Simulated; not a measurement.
Start of a relaxation of (PbZrO3)4/(SrSnO3)4 cubic perovskite (001) superlattice on SrSnO3 (PbZrO3 and SrSnO3 held in this type, which need not be the stable form; untilted, as the cell's symmetry holds it, where a distortion can lie lower):

```xyz
40
Lattice="4.1070 0.0000 0.0000 0.0000 4.1070 0.0000 0.0000 0.0000 33.4672" Properties=species:S:1:pos:R:3 pbc="T T T"
Pb     0.0000     0.0000     0.0000
O      2.0535     2.0535     0.0000
Zr     2.0535     2.0535     2.1299
O      2.0535     0.0000     2.1299
O      0.0000     2.0535     2.1299
Pb     0.0000     0.0000     4.2598
O      2.0535     2.0535     4.2598
Zr     2.0535     2.0535     6.3898
O      2.0535     0.0000     6.3898
O      0.0000     2.0535     6.3898
Pb     0.0000     0.0000     8.5197
O      2.0535     2.0535     8.5197
Zr     2.0535     2.0535    10.6496
O      2.0535     0.0000    10.6496
O      0.0000     2.0535    10.6496
Pb     0.0000     0.0000    12.7795
O      2.0535     2.0535    12.7795
Zr     2.0535     2.0535    14.9094
O      2.0535     0.0000    14.9094
O      0.0000     2.0535    14.9094
Sr     0.0000     0.0000    17.0011
O      2.0535     2.0535    17.0011
Sn     2.0535     2.0535    19.0546
O      2.0535     0.0000    19.0546
O      0.0000     2.0535    19.0546
Sr     0.0000     0.0000    21.1081
O      2.0535     2.0535    21.1081
Sn     2.0535     2.0535    23.1616
O      2.0535     0.0000    23.1616
O      0.0000     2.0535    23.1616
Sr     0.0000     0.0000    25.2150
O      2.0535     2.0535    25.2150
Sn     2.0535     2.0535    27.2685
O      2.0535     0.0000    27.2685
O      0.0000     2.0535    27.2685
Sr     0.0000     0.0000    29.3220
O      2.0535     2.0535    29.3220
Sn     2.0535     2.0535    31.3755
O      2.0535     0.0000    31.3755
O      0.0000     2.0535    31.3755
```

Computed with PBE (plane waves to 420 eV, PAW). Scalar-relativistic, without spin–orbit coupling. Its k-point mesh 6×6×1, Fermi–Dirac width 0.01 eV.

Held fixed: cell quantities a, b, angles; free forces relaxed under 0.02 eV/Å.

Problem. What does it relax into, and how much energy is released?

Solution. The energy falls by 0.319 eV, and the end has space group P4mm, which the start had and the run cannot lower.

```xyz
40
Lattice="4.1070 0.0000 0.0000 0.0000 4.1070 0.0000 0.0000 0.0000 33.7668" Properties=species:S:1:pos:R:3 pbc="T T T"
Pb     0.0000     0.0000    -0.2453
O      2.0535     2.0535     0.0358
Zr     2.0535     2.0535     2.1149
O      2.0535     0.0000     2.3196
O      0.0000     2.0535     2.3196
Pb     0.0000     0.0000     4.0289
O      2.0535     2.0535     4.3055
Zr     2.0535     2.0535     6.3781
O      2.0535     0.0000     6.5812
O      0.0000     2.0535     6.5812
Pb     0.0000     0.0000     8.3053
O      2.0535     2.0535     8.5813
Zr     2.0535     2.0535    10.6506
O      2.0535     0.0000    10.8576
O      0.0000     2.0535    10.8576
Pb     0.0000     0.0000    12.5923
O      2.0535     2.0535    12.8563
Zr     2.0535     2.0535    14.9107
O      2.0535     0.0000    15.1573
O      0.0000     2.0535    15.1573
Sr     0.0000     0.0000    16.8571
O      2.0535     2.0535    17.1406
Sn     2.0535     2.0535    19.1455
O      2.0535     0.0000    19.3516
O      0.0000     2.0535    19.3516
Sr     0.0000     0.0000    21.0193
O      2.0535     2.0535    21.3130
Sn     2.0535     2.0535    23.3226
O      2.0535     0.0000    23.5363
O      0.0000     2.0535    23.5363
Sr     0.0000     0.0000    25.1985
O      2.0535     2.0535    25.4913
Sn     2.0535     2.0535    27.5012
O      2.0535     0.0000    27.7125
O      0.0000     2.0535    27.7125
Sr     0.0000     0.0000    29.3675
O      2.0535     2.0535    29.6715
Sn     2.0535     2.0535    31.6869
O      2.0535     0.0000    31.8531
O      0.0000     2.0535    31.8531
```
